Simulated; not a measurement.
Hypothetical P6_3/mmc PbI2: point defects

Consider a 12-atom supercell of PbI2 in the 2H-MoS2 type structure (space group P6_3/mmc, No. 194; a = 4.397 Å, c = 14.847 Å; a hypothetical phase, not in the database extracts checked) at its relaxed geometry.

One neutral defect a cell, atoms relaxed at fixed cell.

Level of theory: PBE-D3(BJ) (PAW; 420 eV plane waves; no spin-orbit coupling).

```csv
change,largest displacement of a host atom from its site in the perfect cell,pressure
perfect supercell,–,0.0 GPa
Pb vacancy,2.35 Å,0.1 GPa
"H interstitial (started 2.78 Å from the nearest host atom), symmetric start",0.02 Å,-0.1 GPa
"Rh on a I site, symmetric start",2.49 Å,-0.5 GPa
"I interstitial (started 2.78 Å from the nearest host atom), symmetric start",0.75 Å,2.2 GPa
I on a Pb site (antisite),0.57 Å,0.0 GPa
```

The host is a closed-shell non-magnet; other spin states of the defects were not ruled out. In so small a cell the defect repeats every few ångströms: this is an ordered compound, not a dilute defect. The mesh was chosen for an insulator and is coarse for the gapless case. Defects with a symmetric start kept the site's symmetry and may sit on a saddle; the others started slightly shaken. Seeded moments were not kept for Pb vacancy and Rh on a I site. The D3 term's C6 switches between coordination references near this geometry, which can add small steps to energies.
